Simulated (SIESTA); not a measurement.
**A short convergence ladder for I (Cmce, 4 atoms in the cell)**

```
I
1.0
    2.40218    -3.64590     0.00000
    2.40218     3.64590     0.00000
    0.00000     0.00000     9.81937
I
4
Direct
  0.84600   0.84600   0.88300
  0.65400   0.65400   0.38300
  0.34600   0.34600   0.61700
  0.15400   0.15400   0.11700
```

Base method: SIESTA 5.4.2 with GGA PBE, numerical atomic orbitals TZP, PseudoDojo PBE standard norm-conserving potentials (rewritten from UPF to PSML).

Base settings: XC.functional = GGA; XC.authors = PBE; potentials = PseudoDojo PBE standard; PAO.BasisSize = TZP; PAO.EnergyShift = 0.01 Ry; MeshCutoff = 350 Ry; kgrid.MonkhorstPack = 6 6 3; OccupationFunction = FD; ElectronicTemperature = 20 meV; MaxSCFIterations = 150.

Core times come from one kind of shared machine, to one figure; runs under 30 s give none.

**The force threshold of a relaxation**

On I (Cm, 4 atoms in the cell): one atom moved by 0.15 angstrom.

In this ladder: MD.TypeOfRun = Broyden; MD.Steps = 40.

The mesh stays at the base's, so the ladder's end is converged at best in this setting alone.

Only quantities that move along the ladder and can be compared are tabulated.

| MD.MaxForceTol | free energy less the last step's (meV/atom) | largest force left (eV/Å) | relaxation steps | core time / last (rough) |
|---|---|---|---|---|
| 0.2 eV/Ang | 2.64 | 0.1624 | 4 | 0.2 |
| 0.1 eV/Ang | 0.03 | 0.0234 | 8 | 0.3 |
| 0.05 eV/Ang | 0.03 | 0.0234 | 8 | 0.3 |
| 0.03 eV/Ang | 0.03 | 0.0234 | 8 | 0.3 |
| 0.02 eV/Ang | 0.06 | 0.0241 | 9 | 0.5 |
| 0.01 eV/Ang | 0.01 | 0.0090 | 12 | 0.4 |
| 0.005 eV/Ang | 0.00 | 0.0049 | 14 | 0.7 |
| 0.002 eV/Ang | 0.00 | 0.0023 | 29 | 0.7 |
| 0.001 eV/Ang | 0.00 | 0.0007 | 30 | 1 |

Coarsest MD.MaxForceTol that holds the largest force left within 0.005 eV/Å of the last step, with all finer ones: 0.005 eV/Ang; the step before is off by 0.0083 eV/Å.

Coarsest MD.MaxForceTol that holds the free energy within 0.1 meV/atom of the last step, with all finer ones: 0.1 eV/Ang, at about 0.3 of the last step's time; the step before is off by 2.6 meV/atom.

On the base run: the starting cell has typed, rounded lattice constants, without a prior relaxation at this level. Its lattice was rescaled by up to half a per cent. Values carry the incompleteness of an atom-centred basis.
